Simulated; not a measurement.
rocksalt LiF (Fm-3m) under uniaxial stress along [001]

Cell and atoms are relaxed with PBEsol to each stress (compression positive); bands and masses by PBE, rigid bands (plane waves, PAW, scalar-relativistic). Strains are changes of length against the unloaded cell.

```cif
data_FLi
_chemical_formula_sum 'Li1 F1'
_space_group_name_H-M_alt 'P 1'
_space_group_IT_number 1
_cell_length_a 2.83401
_cell_length_b 2.83401
_cell_length_c 2.83401
_cell_angle_alpha 60.000
_cell_angle_beta 60.000
_cell_angle_gamma 60.000
loop_
_space_group_symop_operation_xyz
  'x, y, z'
loop_
_atom_site_label
_atom_site_type_symbol
_atom_site_fract_x
_atom_site_fract_y
_atom_site_fract_z
_atom_site_occupancy
Li1 Li 0.00000 0.00000 0.00000 1
F1 F 0.50000 0.50000 0.50000 1
```

```json
[
 {"stress (GPa)": "-3.60", "strain [001] (%)": "4.69", "strain [100] (%)": "-1.12", "gap (eV)": "8.936", "mₑ* [001]": "0.87", "mₑ* [100]": "0.90", "mₕ* [001]": "3.4", "mₕ* [100]": "4.2"},
 {"stress (GPa)": "-1.20", "strain [001] (%)": "1.27", "strain [100] (%)": "-0.33", "gap (eV)": "9.147", "mₑ* [001]": "0.90", "mₑ* [100]": "0.91", "mₕ* [001]": "3.7", "mₕ* [100]": "3.6"},
 {"stress (GPa)": "0", "strain [001] (%)": "0", "strain [100] (%)": "0", "gap (eV)": "9.223", "mₑ* [001]": "0.91", "mₑ* [100]": "0.91", "mₕ* [001]": "3.6", "mₕ* [100]": "3.6"},
 {"stress (GPa)": "1.20", "strain [001] (%)": "-1.11", "strain [100] (%)": "0.30", "gap (eV)": "9.259", "mₑ* [001]": "0.92", "mₑ* [100]": "0.91", "mₕ* [001]": "3.5", "mₕ* [100]": "3.5"},
 {"stress (GPa)": "3.60", "strain [001] (%)": "-2.98", "strain [100] (%)": "0.85", "gap (eV)": "9.308", "mₑ* [001]": "0.93", "mₑ* [100]": "0.91", "mₕ* [001]": "3.8", "mₕ* [100]": "3.5"},
 {"stress (GPa)": "6.00", "strain [001] (%)": "-4.52", "strain [100] (%)": "1.35", "gap (eV)": "9.338", "mₑ* [001]": "0.93", "mₑ* [100]": "0.91", "mₕ* [001]": "3.8", "mₕ* [100]": "3.6"}
]
```

[001] is the direction of the load; [010] strains as [100]. Masses are conductivity masses at 300 K in electron masses.

From the two loads next to zero, find the Young modulus and the ratio of transverse to axial strain.

Between -1.20 and 1.20 GPa the strain along [001] changes by -2.38 % and that along [100] by 0.63 %. The modulus is 2.40/0.0238 = 101 GPa and the ratio of the strains 0.26 (PBEsol, atoms relaxed). Along [001] C₁₁ = E(1 − ν)/((1 + ν)(1 − 2ν)) and C₁₂ = C₁₁ν/(1 − ν), which gives C₁₁ ≈ 125 GPa and C₁₂ ≈ 45 GPa.

Is the response still linear at the largest tension?

The modulus predicts 3.57 % at -3.60 GPa; the table has 4.69 %, so the crystal is softer there.

How fast does the gap move on either side of zero load?

Under tension, (9.147 − 9.223) eV over -1.20 GPa = 63 meV/GPa, or about -6.0 eV per unit strain; under compression, (9.308 − 9.223) eV over 3.60 GPa = 24 meV/GPa, or about -2.9 eV per unit strain. The two slopes part by 39 meV/GPa; gaps are resolved to about 0.01 eV, which allows 11 meV/GPa, so they differ.

Masses are those of dilute carriers in rigid bands with one relaxation time, without polarons. Third decimals of gaps are kept for the arithmetic. Spin-orbit coupling is left out. Every relaxation keeps the rocksalt phase (space group I4/mmm under this load), so a transition, a distortion that breaks the symmetry or fracture can't show.
